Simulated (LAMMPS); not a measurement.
MD of ZnS (zinc blende) at zero pressure, 4096 atoms, as a crystal; each row is its own run.

Level of theory: classical MD, pair style sw, file CdTeZnSeHgS0.sw; code LAMMPS.

| T (K) | volume (Å³/atom) |
|---|---|
| 200 | 19.947 |
| 300 | 20.020 |
| 900 | 20.395 |
| 1200 | 20.565 |
| 1500 | 20.737 |
| 1800 | 20.903 |
| 2400 | 21.273 |

Fit a straight line, y = a + b x, to these rows (x is the first column, y the second) and predict the run at x = 2100.

Least squares gives a = 19.841 and b = 0.0005970. At x = 2100 the fit predicts 21.094 Å³/atom. The run itself gave 21.081 ± 0.001 Å³/atom, so the fit is 0.062 % high.

Caution: in nature zinc blende ZnS gives way to wurtzite at high temperature, and short runs keep a crystal in its starting form.

Caution (row 2400): this crystal lies over the melting point of about 2210 K that CdTeZnSeHgS0.sw gives, so it is superheated.
